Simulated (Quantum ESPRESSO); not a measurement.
**A self-consistent single point of K2LiBiI6 (Fm-3m, 10 atoms in the cell) with Quantum ESPRESSO**

Level of theory: PBEsol, PseudoDojo standard norm-conserving (PBESOL) pseudopotentials (plane waves; Quantum ESPRESSO 7.5).

Input as run:

```fortran
&CONTROL
  calculation = 'scf',
  prefix = 'pwscf',
  outdir = './out',
  pseudo_dir = './',
  verbosity = 'high',
  tprnfor = .true.,
  tstress = .true.,
/
&SYSTEM
  ibrav = 0,
  nat = 10,
  ntyp = 4,
  ecutwfc = 75,
  occupations = 'smearing',
  smearing = 'gauss',
  degauss = 0.000734986,
/
&ELECTRONS
  conv_thr = 1.0e-11,
/
ATOMIC_SPECIES
K     39.0983  K.upf
Li     6.9400  Li.upf
Bi   208.9804  Bi.upf
I    126.9045  I.upf
CELL_PARAMETERS {angstrom}
   0.0000000000     6.0344250000     6.0344250000
   6.0344250000     0.0000000000     6.0344250000
   6.0344250000     6.0344250000     0.0000000000
ATOMIC_POSITIONS {alat}
K     1.0606601718    1.0606601718    1.0606601718
K     0.3535533906    0.3535533906    0.3535533906
Li    0.7071067812    0.7071067812    0.7071067812
Bi    0.0000000000    0.0000000000    0.0000000000
I     0.3601294837    0.7071067812    0.7071067812
I     1.0540840787    0.7071067812    0.7071067812
I     0.7071067812    0.3601294837    0.7071067812
I     0.7071067812    1.0540840787    0.7071067812
I     0.7071067812    0.7071067812    0.3601294837
I     0.7071067812    0.7071067812    1.0540840787
K_POINTS {automatic}
2 2 2  0 0 0
```

Log, with long lists cut:

```
     Message from routine setup:
     using ibrav=0 with symmetry is DISCOURAGED, use correct ibrav instead
     G-vector sticks info
     --------------------
     sticks:   dense  smooth     PW     G-vecs:    dense   smooth      PW
     Sum        5377    5377   1417               260251   260251   35749

     bravais-lattice index     =            0
     lattice parameter (alat)  =      16.1269  a.u.
     unit-cell volume          =    2965.7482 (a.u.)^3
     number of atoms/cell      =           10
     number of atomic types    =            4
     number of electrons       =        78.00
     number of Kohn-Sham states=           47
     kinetic-energy cutoff     =      75.0000  Ry
     charge density cutoff     =     300.0000  Ry
     scf convergence threshold =      1.0E-11
     mixing beta               =       0.7000
     number of iterations used =            8  plain     mixing
     Exchange-correlation= PBESOL
                           (   1   4  10   8   0   0   0)

     crystal axes: (cart. coord. in units of alat)
               a(1) = (   0.000000   0.707107   0.707107 )
               a(2) = (   0.707107   0.000000   0.707107 )
               a(3) = (   0.707107   0.707107   0.000000 )

     reciprocal axes: (cart. coord. in units 2 pi/alat)
               b(1) = ( -0.707107  0.707107  0.707107 )
               b(2) = (  0.707107 -0.707107  0.707107 )
               b(3) = (  0.707107  0.707107 -0.707107 )

     ./K.upf
     Pseudo is Norm-conserving + core correction, Zval =  9.0
     Using radial grid of 2250 points,  6 beta functions with:

     ./Li.upf
     Pseudo is Norm-conserving, Zval =  3.0
     Using radial grid of 1944 points,  4 beta functions with:

     ./Bi.upf
     Pseudo is Norm-conserving + core correction, Zval = 15.0
     Using radial grid of 1474 points,  8 beta functions with:

     ./I.upf
     Pseudo is Norm-conserving + core correction, Zval =  7.0
   [... lines left out ...]
         2        K      tau(   2) = (  0.2500000  0.2500000  0.2500000  )
         3        Li     tau(   3) = (  0.5000000  0.5000000  0.5000000  )
         4        Bi     tau(   4) = (  0.0000000  0.0000000  0.0000000  )
         5        I      tau(   5) = (  0.7453500  0.2546500  0.2546500  )
         6        I      tau(   6) = (  0.2546500  0.7453500  0.7453500  )
         7        I      tau(   7) = (  0.2546500  0.7453500  0.2546500  )
         8        I      tau(   8) = (  0.7453500  0.2546500  0.7453500  )
         9        I      tau(   9) = (  0.2546500  0.2546500  0.7453500  )
        10        I      tau(  10) = (  0.7453500  0.7453500  0.2546500  )

     number of k points=     3  Gaussian smearing, width (Ry)=  0.0007
                       cart. coord. in units 2pi/alat
        k(    1) = (   0.0000000   0.0000000   0.0000000), wk =   0.2500000
        k(    2) = (  -0.3535534  -0.3535534   0.3535534), wk =   1.0000000
        k(    3) = (  -0.7071068   0.0000000   0.0000000), wk =   0.7500000

     Dense  grid:   260251 G-vectors     FFT dimensions: (  90,  90,  90)

     Initial potential from superposition of free atoms

     starting charge      77.9561, renormalised to      78.0000
     Self-consistent Calculation

     iteration #  1     ecut=    75.00 Ry     beta= 0.70
     Davidson diagonalization with overlap

---- Real-time Memory Report at c_bands before calling an iterative solver
           390 MiB given to the printing process from OS
           361 MiB allocation reported by mallinfo(arena+hblkhd)
------------------
     ethr =  1.00E-02,  avg # of iterations =  5.3

     Threshold (ethr) on eigenvalues was too large:
     Diagonalizing with lowered threshold

     Davidson diagonalization with overlap

---- Real-time Memory Report at c_bands before calling an iterative solver
           474 MiB given to the printing process from OS
           396 MiB allocation reported by mallinfo(arena+hblkhd)
------------------
     ethr =  4.10E-04,  avg # of iterations =  3.7

     total energy              =    -453.60713776 Ry
     estimated scf accuracy    <       0.30438862 Ry

     iteration #  2     ecut=    75.00 Ry     beta= 0.70
     Davidson diagonalization with overlap

   [... lines left out ...]
------------------
     ethr =  3.90E-04,  avg # of iterations =  2.0

     total energy              =    -453.75564591 Ry
     estimated scf accuracy    <       0.01358500 Ry

   [... 5 blocks of this kind left out ...]

     iteration #  9     ecut=    75.00 Ry     beta= 0.70
     Davidson diagonalization with overlap

---- Real-time Memory Report at c_bands before calling an iterative solver
           575 MiB given to the printing process from OS
           529 MiB allocation reported by mallinfo(arena+hblkhd)
------------------
     ethr =  2.92E-12,  avg # of iterations =  5.0

     total energy              =    -453.75817368 Ry
     estimated scf accuracy    <          2.4E-10 Ry

     iteration # 10     ecut=    75.00 Ry     beta= 0.70
     Davidson diagonalization with overlap

---- Real-time Memory Report at c_bands before calling an iterative solver
           583 MiB given to the printing process from OS
           537 MiB allocation reported by mallinfo(arena+hblkhd)
------------------
     ethr =  3.05E-13,  avg # of iterations =  4.0
     End of self-consistent calculation

          k = 0.0000 0.0000 0.0000 ( 32647 PWs)   bands (ev):

   -43.0987 -27.6326 -27.6325 -20.6036 -20.6036 -20.5862 -20.5862 -20.5862
   -11.1469 -11.1469 -11.1469 -11.1452 -11.1452 -11.1452 -10.1882  -9.1676
    -9.1676  -9.1676  -8.9113  -8.9113  -7.5736  -1.2284  -1.2284  -1.2284
     0.1312   0.1312   0.1312   0.2098   1.3167   1.3167   1.3757   1.3757
     1.3757   1.4960   1.4960   1.4960   2.0771   2.0771   2.0771   4.3269
     4.3269   4.3269   5.3178   5.9140   7.2097   7.2097   7.4521

     occupation numbers
     1.0000   1.0000   1.0000   1.0000   1.0000   1.0000   1.0000   1.0000
     1.0000   1.0000   1.0000   1.0000   1.0000   1.0000   1.0000   1.0000
     1.0000   1.0000   1.0000   1.0000   1.0000   1.0000   1.0000   1.0000
     1.0000   1.0000   1.0000   1.0000   1.0000   1.0000   1.0000   1.0000
     1.0000   1.0000   1.0000   1.0000   1.0000   1.0000   1.0000   0.0000
     0.0000   0.0000   0.0000   0.0000   0.0000   0.0000   0.0000

          k =-0.3536-0.3536 0.3536 ( 32514 PWs)   bands (ev):

   -43.0987 -27.6325 -27.6325 -20.6036 -20.6036 -20.5862 -20.5862 -20.5862
   -11.1490 -11.1481 -11.1465 -11.1465 -11.1465 -11.1465 -10.0954  -9.3588
    -9.0725  -9.0725  -9.0151  -9.0151  -7.4172  -1.5498  -0.7262  -0.7262
     0.1934   0.2416   0.2416   0.5043   0.6694   0.6694   0.8035   0.8035
     1.3768   1.6837   1.6954   1.6954   1.7114   1.7210   1.7210   3.9030
     5.3924   5.3924   6.5316   6.5738   7.4089   7.6221   7.9092

     occupation numbers
     1.0000   1.0000   1.0000   1.0000   1.0000   1.0000   1.0000   1.0000
     1.0000   1.0000   1.0000   1.0000   1.0000   1.0000   1.0000   1.0000
     1.0000   1.0000   1.0000   1.0000   1.0000   1.0000   1.0000   1.0000
     1.0000   1.0000   1.0000   1.0000   1.0000   1.0000   1.0000   1.0000
     1.0000   1.0000   1.0000   1.0000   1.0000   1.0000   1.0000   0.0000
     0.0000   0.0000   0.0000   0.0000   0.0000   0.0000   0.0000

          k =-0.7071 0.0000 0.0000 ( 32516 PWs)   bands (ev):

   -43.0987 -27.6325 -27.6325 -20.6036 -20.6036 -20.5862 -20.5862 -20.5862
   [... lines left out ...]
     the Fermi energy is     3.5127 ev
!    total energy              =    -453.75817368 Ry
   [... lines left out ...]
     hartree contribution      =     114.43979130 Ry
     xc contribution           =    -118.43380066 Ry
     ewald contribution        =    -264.95192577 Ry

     convergence has been achieved in  10 iterations

     Forces acting on atoms (cartesian axes, Ry/au):

     atom    1 type  1   force =     0.00000000    0.00000000    0.00000000
     atom    2 type  1   force =     0.00000000    0.00000000    0.00000000
     atom    3 type  2   force =     0.00000000    0.00000000    0.00000000
     atom    4 type  3   force =     0.00000000    0.00000000    0.00000000
     atom    5 type  4   force =    -0.00532260    0.00000000    0.00000000
     atom    6 type  4   force =     0.00532260    0.00000000    0.00000000
     atom    7 type  4   force =     0.00000000   -0.00532260    0.00000000
     atom    8 type  4   force =     0.00000000    0.00532260   -0.00000000
     atom    9 type  4   force =     0.00000000    0.00000000   -0.00532260
     atom   10 type  4   force =     0.00000000    0.00000000    0.00532260

     Total force =     0.013038     Total SCF correction =     0.000007

          total   stress  (Ry/bohr**3)                   (kbar)     P=       -8.14
  -0.00005534   0.00000000   0.00000000           -8.14        0.00        0.00
   0.00000000  -0.00005534   0.00000000            0.00       -8.14        0.00
   0.00000000   0.00000000  -0.00005534            0.00        0.00       -8.14

   JOB DONE.
```

The run converged in 10 iterations.

The starting cell comes from a database of computed structures (which also holds hypothetical and non-ambient phases and stackings), without a prior relaxation at this level.

Cost on one core of a shared machine: roughly 3 min.
